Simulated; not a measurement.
Take ZrN in the rock salt structure (space group Fm-3m, No. 225; a = 4.586 Å; relaxed with 0.1 eV smearing) as the base. Axes: x, y, z lie along the cube axes.

All numbers come from Kohn–Sham DFT with the r2SCAN functional, run with PAW and 500 eV plane waves, no SOC.

Before the change:

* **Pressure**: 0.0 GPa

Now apply this change: uniaxial strain ε_zz = +5.96 %, all other strain components held at zero; the atoms relax in the strained cell.

Problem. Predict the new energy relative to the base.

Solution. The energy goes up by 59 meV/atom.

Problem. How does this affect the pressure?

Solution. The pressure (mean of the normal stresses, compression positive) goes from zero to -11.8 GPa.

Whether these cells are dynamically stable was not tested. The final runs are not spin-polarised. An odd electron count without spin: ZrN.
